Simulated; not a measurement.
**AgBr, pressure series**

The reference is AgBr in the rock salt structure (space group Fm-3m, No. 225; a = 5.841 Å).

Cell and atoms are relaxed at each pressure.

Level of theory: plane-wave PAW DFT at the PBE level (unnamed code 420 eV), no spin-orbit coupling.

Notes on the quantities. enthalpy: H = E + PV relative to the base's energy.

```json
[
 {"change": "base", "lattice parameter a": "584.1 pm", "electron mass": "0.19 mₑ (at Γ)", "gap character": "indirect, L → Γ", "band gap": "0.69 eV", "enthalpy": "–"},
 {"change": "pressure −2 GPa", "lattice parameter a": "596.0 pm", "electron mass": "0.20 mₑ (at Γ)", "gap character": "indirect, L → Γ", "band gap": "0.72 eV", "enthalpy": "-0.32 eV/atom"},
 {"change": "pressure −1 GPa", "lattice parameter a": "589.5 pm", "electron mass": "0.20 mₑ (at Γ)", "gap character": "indirect, L → Γ", "band gap": "0.70 eV", "enthalpy": "-0.16 eV/atom"},
 {"change": "pressure 3 GPa", "lattice parameter a": "571.6 pm", "electron mass": "0.19 mₑ (at Γ)", "gap character": "indirect, L → Γ", "band gap": "0.67 eV", "enthalpy": "+0.45 eV/atom"},
 {"change": "pressure 7 GPa", "lattice parameter a": "559.7 pm", "electron mass": "0.19 mₑ (at Γ)", "gap character": "indirect, L → Γ", "band gap": "0.67 eV", "enthalpy": "+1.01 eV/atom"},
 {"change": "pressure 15 GPa", "lattice parameter a": "543.4 pm", "electron mass": "0.19 mₑ (at Γ)", "gap character": "indirect, L → Γ", "band gap": "0.71 eV", "enthalpy": "+2.06 eV/atom"},
 {"change": "pressure 30 GPa", "lattice parameter a": "?", "electron mass": "0.19 mₑ (at Γ)", "gap character": "indirect, L → Γ", "band gap": "?", "enthalpy": "+3.83 eV/atom"},
 {"change": "pressure 50 GPa", "lattice parameter a": "507.7 pm", "electron mass": "0.53 mₑ along k, 0.25 mₑ across (at X)", "gap character": "indirect, L → X", "band gap": "0.60 eV", "enthalpy": "+5.97 eV/atom"},
 {"change": "pressure 75 GPa", "lattice parameter a": "493.5 pm", "electron mass": "0.59 mₑ along k, 0.24 mₑ across", "gap character": "indirect, L → X", "band gap": "0.33 eV", "enthalpy": "+8.41 eV/atom"},
 {"change": "pressure 100 GPa", "lattice parameter a": "483.0 pm", "electron mass": "0.65 mₑ along k, 0.23 mₑ across (at X)", "gap character": "indirect, L → X", "band gap": "0.12 eV", "enthalpy": "+10.68 eV/atom"}
]
```

Question: Fill in the withheld entries from the trend.

Answer: 
- pressure 30 GPa, lattice parameter a: 524.1 pm
- pressure 30 GPa, band gap: 0.84 eV

Load acts through the strain it causes; cell and atoms are relaxed under it. Effective masses come from finite differences of ±0.01 Å⁻¹. Along k means along the line from Γ to the band edge. Whether these cells are dynamically stable was not tested. Competing high-pressure phases were not computed. A zero or small gap of AgBr under pressure 100 GPa can be the functional's error rather than a property of the material.
